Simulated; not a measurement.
Unnamed-code run on VI2 (P3m1, 3 atoms in the cell): self-consistent single point.

Level of theory: LDA (PW92), default PAW files made with PBE (plane waves; the unnamed code).

The change in words: 1 x 1 x 1 supercell, one I atom moved by 0.02 angstrom along z. Reference geometry:
```yaml
crystal:
  lattice:
    - [4.12872, 0.00000, 0.00000]
    - [-2.06436, 3.57558, 0.00000]
    - [0.00000, 0.00000, 7.14060]
  atoms:
    - { symbol: V, position: [0.00000, 0.00000, 0.00000], spin: 2.0 }
    - { symbol: I, position: [0.66667, 0.33333, 0.77684] }
    - { symbol: I, position: [0.33333, 0.66667, 0.22316] }
```
(The spins are starting values, not results.)

Reference input (self-consistent single point, DFT, LDA (PW92), plane waves, default PAW files made with PBE): basis.ecutwfc = 420 eV; kpoints.mp_grid.grid = 7 7 4; hamiltonian.xc = lda; hamiltonian.pseudopotentials = {kind: paw} (the program's default PAW files); magnetization.spin_polarized = true; scf.occupations.method = fermi_dirac; scf.occupations.width = 0.05 eV. This run's input differs from it in these lines:

Unnamed-code input:
```diff
@@ -8,3 +8,3 @@
     - { symbol: I, position: [0.66666700, 0.33333300, 0.77684000] }
-    - { symbol: I, position: [0.33333300, 0.66666700, 0.22316000] }
+    - { symbol: I, position: [0.33333300, 0.66666700, 0.22596100] }
 basis:
```

Output (repeated stretches shortened):

```
SCF iter   1: F=—  HF=-17573.609755 eV  |F-HF|=—  |Δ(HF+E_count)|=         —  Δρ=7.11e-2 (↑7.11e-2 ↓1.65e-2)  dr2=1.19e1  dr2_m=1.38e0  M=3.000 μB ∫|m|=3.427 μB  β_m=0.30  ethr=3.10e-3  ⟨swp⟩=6.9  Hψ=7354  notcnv=0
Mixer restart at iter 1: flushing history
all-band conjugate gradients solve this SCF's bands
preconditioner: auto → Resta (q_TF=auto, 2.385 Å⁻¹)
   [... lines left out ...]
SCF iter   9: F=—  HF=-17572.928590 eV  |F-HF|=—  |Δ(HF+E_count)|=   2.17e-7  Δρ=3.83e-6 (↑3.73e-6 ↓3.83e-6)  dr2=9.69e-8  dr2_m=1.04e-9  M=3.000 μB ∫|m|=3.244 μB  β_m=0.96  ethr=1.67e-9  ⟨swp⟩=2.0  Hψ=2879  notcnv=0  defer=61
SCF iter  10: F=-17572.928590 eV  HF=-17572.928590 eV  |F-HF|=1.24e-8  |Δ(HF+E_count)|=   6.45e-8  Δρ=3.10e-6 (↑3.10e-6 ↓1.51e-6)  dr2=2.79e-8  dr2_m=8.25e-10  M=3.000 μB ∫|m|=3.244 μB  ethr=2.06e-10  ⟨swp⟩=7.3  Hψ=8434  notcnv=0
SCF 1 converged in 10 iterations: F = -17572.928590 eV  dr2 = 2.79e-8
Magnetization: 3.0000 μB (25.0000 up, 22.0000 down)
Absolute magnetization: 3.2464 μB (∫|ρ↑−ρ↓|, with the PAW one-centre terms)
Spin contamination: 0.0345 ħ² per cell (⟨S²⟩ above its minimum at these occupations)
Per-site moments (μB) at R_I (Å): [(2.6646265569628484, 1.1827560223982674), (-0.04020247522958393, 1.1827560223982674), (-0.04008442770164139, 1.1873609601363468)]
Free energy (F): -17572.928590 eV
Internal energy: -17572.928478 eV  (E = F + TS)
E sigma→0 (E₀):  -17572.928534 eV
Entropy (-TS):   -0.000112 eV (-0.037 meV/atom)
Fermi energy:    7.246627 eV
--- Forces (eV/Å), atoms counted from 1 ---
  atom   1  V      0.00000000    -0.00000000     0.04142711
  atom   2  I      0.00000000     0.00000000     0.66441238
  atom   3  I     -0.00000000     0.00000000    -0.70583913
--- Stress (GPa, compression-positive) ---
       -4.384310      -0.000000      -0.000000
       -0.000000      -4.384310       0.000000
       -0.000000       0.000000      -4.249601
  P = ⅓ Tr σ = -4.3394 GPa (-43.394 kbar)
  The stress holds the Pulay correction. Without it, at fixed plane waves, as pw.x and ABINIT print it: P = -4.3711 GPa
```

The run converged in 10 iterations. Against the reference run the free energy rises by 4.5 meV/atom, the pressure goes from -4.19 to -4.34 GPa, the largest force goes from 0.641 to 0.706 eV/Å and the size of the net moment stays at 1.00 μB/atom.

The starting cell comes from a database of computed structures (which also holds hypothetical and non-ambient phases and stackings), without a prior relaxation at this level. Its lattice was rescaled by up to half a per cent. For this run, on top of that: 1 x 1 x 1 supercell, one I atom moved by 0.02 angstrom along z. With one magnetic atom in the cell only a parallel order is possible. With a pressure of about -4 GPa the cell is away from its equilibrium volume at this level. The unnamed code's pressure includes its estimate of the finite-basis (Pulay) stress.
